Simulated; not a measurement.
Hf interstitial in HfSiO4 (I4_1/amd): one set of geometries, relaxed with PBE, evaluated (PAW, plane waves to 420 eV, 500 eV under r2SCAN) with PBE, r2SCAN.

Cell and caveats: 96-site cell; 2×2×2 shifted k-points; start: void with 4O nearest, no. 1; charged states image-corrected; no spin–orbit coupling; corrections pass 1 eV, so highly charged states may be off by several tenths; relaxed from one start, so a lower configuration may exist; flagged in the runs: a doubtful potential alignment, a host whose relaxation on this sampling wasn't shown to rest, a strain field that reaches the edge of the cell.

```csv
quantity,PBE,r2SCAN
host gap (eV),5.31,(withheld)
ε(+4/+3) above the VBM (eV),2.12,(withheld)
largest moment on one atom at charge +3 (μB),0.16,(withheld)
```

Q: Given the lower rungs, what does r2SCAN give?

A: 
- host gap (eV), r2SCAN: 5.87
- ε(+4/+3) above the VBM (eV), r2SCAN: 2.44
- largest moment on one atom at charge +3 (μB), r2SCAN: 0.17

The program is a code for electronic structure.
